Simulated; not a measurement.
Si under load (space group R-3m), r2SCAN with spin-orbit coupling, rigid bands. Condition of this run: uniaxial stress along [111] of 2 GPa (compression positive) (the target of the relaxation). Band gap 0.675 eV, N_c = 3.18e19 cm⁻³ and N_v = 7.46e18 cm⁻³ at 300 K, direction-averaged conductivity masses of 0.286 mₑ (electrons) and 0.292 mₑ (holes). Take k_BT = 0.02585 eV.

Question: What thermal injection velocity √(2k_BT/πm) limits a ballistic channel, taking the direction-averaged masses?

Answer: 1.01e7 cm/s for electrons and 9.96e6 cm/s for holes, a ratio of √(m_h/m_e) = 1.01, for dilute carriers. The average hides a strong anisotropy of the holes under this stress: they are much lighter along [111] than across it, so their real limit depends on the channel's direction.

Question: Find the intrinsic carrier density and the intrinsic Fermi level.

Answer: n_i = √(N_c N_v) exp(−E_g/2k_BT) = 3.3e13 cm⁻³ for the computed gap, far above real silicon's, since r2SCAN underestimates the gap. The level lies (k_BT/2) ln(N_v/N_c) = -19 meV from mid-gap (positive towards the conduction band). Each 0.1 eV added to the gap lowers n_i by a factor of 6.9.

Question: What built-in voltage has an abrupt junction with N_A = 1e16 and N_D = 1e17 cm⁻³, all dopants ionised?

Answer: V_bi = E_g/e − (k_BT/e) ln(N_c N_v/(N_A N_D)) = 0.68 − 0.02585 × 12.38 = 0.36 V, for the computed gap.

Rigid bands with the computed gap; masses take one relaxation time for all states.
